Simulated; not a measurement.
Structure of molten Ge$_{12}$Sb$_{12}$Te$_{28}$C$_{4}$ (periodic cell): The frame is taken from the liquid, at a set temperature of 1100 K (mean kinetic temperature of the stretch 1064 K), run with the CHGNet potential and a short-range wall. The volume is set by the preparation, not predicted. It is a model cell: composition and starting density were chosen by hand, and all elements were melted together. Levels lie close to the Fermi energy in this frame, and no moments were tried. The stretch lasted under a few ps.

```yaml
crystal:
  lattice:
    - [12.05226, 0.00000, 0.00000]
    - [0.00000, 12.05226, 0.00000]
    - [0.00000, 0.00000, 12.05226]
  atoms:
    - { symbol: Ge, position: [0.00963, 0.99851, 0.89871] }
    - { symbol: Ge, position: [0.04018, 0.90440, 0.41129] }
    - { symbol: Ge, position: [0.45732, 0.34492, 0.99129] }
    - { symbol: Ge, position: [0.69471, 0.67723, 0.76587] }
    - { symbol: Ge, position: [0.67131, 0.22028, 0.86684] }
    - { symbol: Ge, position: [0.19969, 0.20919, 0.70329] }
    - { symbol: Ge, position: [0.20209, 0.56091, 0.57183] }
    - { symbol: Ge, position: [0.91188, 0.95979, 0.18410] }
    - { symbol: Ge, position: [0.92070, 0.68830, 0.11310] }
    - { symbol: Ge, position: [0.85909, 0.10979, 0.40753] }
    - { symbol: Ge, position: [0.14188, 0.29252, 0.91893] }
    - { symbol: Ge, position: [0.83930, 0.40235, 0.82233] }
    - { symbol: Sb, position: [0.86168, 0.32356, 0.16921] }
    - { symbol: Sb, position: [0.19195, 0.49113, 0.21499] }
    - { symbol: Sb, position: [0.50805, 0.65627, 0.36066] }
    - { symbol: Sb, position: [0.34285, 0.98374, 0.66199] }
    - { symbol: Sb, position: [0.47434, 0.63173, 0.92803] }
    - { symbol: Sb, position: [0.83281, 0.77988, 0.37294] }
    - { symbol: Sb, position: [0.66684, 0.86490, 0.02116] }
    - { symbol: Sb, position: [0.68006, 0.97286, 0.57265] }
    - { symbol: Sb, position: [0.48556, 0.11336, 0.99047] }
    - { symbol: Sb, position: [0.44812, 0.20382, 0.67874] }
    - { symbol: Sb, position: [0.31533, 0.31809, 0.34457] }
    - { symbol: Sb, position: [0.16206, 0.15354, 0.46787] }
    - { symbol: Te, position: [0.55512, 0.78216, 0.59385] }
    - { symbol: Te, position: [0.42265, 0.08231, 0.45062] }
    - { symbol: Te, position: [0.67423, 0.39309, 0.66924] }
    - { symbol: Te, position: [0.26607, 0.63421, 0.78397] }
    - { symbol: Te, position: [0.02253, 0.45643, 0.02084] }
    - { symbol: Te, position: [0.22769, 0.25959, 0.12716] }
    - { symbol: Te, position: [0.16394, 0.99632, 0.25644] }
    - { symbol: Te, position: [0.99349, 0.31575, 0.37206] }
    - { symbol: Te, position: [0.69515, 0.25095, 0.30776] }
    - { symbol: Te, position: [0.12962, 0.67157, 0.38008] }
    - { symbol: Te, position: [0.30307, 0.39460, 0.77760] }
    - { symbol: Te, position: [0.29420, 0.01298, 0.93167] }
    - { symbol: Te, position: [0.90141, 0.99200, 0.64910] }
    - { symbol: Te, position: [0.61544, 0.99925, 0.79603] }
    - { symbol: Te, position: [0.67186, 0.69001, 0.16812] }
    - { symbol: Te, position: [0.50251, 0.12449, 0.22298] }
    - { symbol: Te, position: [0.13148, 0.77590, 0.14228] }
    - { symbol: Te, position: [0.72515, 0.54133, 0.40046] }
    - { symbol: Te, position: [0.65447, 0.40513, 0.05416] }
    - { symbol: Te, position: [0.38715, 0.50593, 0.46544] }
    - { symbol: Te, position: [0.99623, 0.51801, 0.68201] }
    - { symbol: Te, position: [0.86723, 0.68999, 0.59664] }
    - { symbol: Te, position: [0.42689, 0.81190, 0.06582] }
    - { symbol: Te, position: [0.08949, 0.84808, 0.66535] }
    - { symbol: Te, position: [0.84712, 0.12245, 0.01642] }
    - { symbol: Te, position: [0.34007, 0.81945, 0.47573] }
    - { symbol: Te, position: [0.00577, 0.77598, 0.91901] }
    - { symbol: Te, position: [0.98733, 0.20211, 0.76624] }
    - { symbol: C, position: [0.37402, 0.41134, 0.09683] }
    - { symbol: C, position: [0.89878, 0.95324, 0.33946] }
    - { symbol: C, position: [0.63932, 0.72202, 0.89060] }
    - { symbol: C, position: [0.35599, 0.47279, 0.18477] }
```

The numbers are results of PBE-D3(BJ), scalar-relativistic without spin-orbit coupling, PAW (unnamed code default set, large-core Te) (plane waves to 420 eV), not measurements. Sampling: one k-point at (1/4, 1/4, 1/4); Fermi-Dirac width 0.1 eV; no spin polarisation. One k-point is coarse where levels lie close to the Fermi energy, as here: forces can move by some tenths of an eV/Å on a denser mesh.

Question: What static pressure (without the ions' kinetic part) does the frame have on this sampling and cutoff?

Answer: 0.96 GPa

Question: Which atoms bear the largest forces, and how large is the r.m.s. force component?

Answer: C55 (3.94 eV/Å along [-0.48, 0.34, 0.81]), C53 (3.54 eV/Å along [-0.20, 0.46, 0.86]), Ge4 (3.05 eV/Å along [0.31, -0.44, -0.84]), C56 (2.89 eV/Å along [0.78, 0.03, -0.63]), Sb14 (2.48 eV/Å along [-0.94, 0.06, 0.33]), Ge3 (2.41 eV/Å along [0.38, -0.36, -0.85]), Te44 (1.96 eV/Å along [0.12, -0.59, 0.80]), Te30 (1.87 eV/Å along [-0.39, -0.88, -0.28]). The r.m.s. component is 0.77 eV/Å.
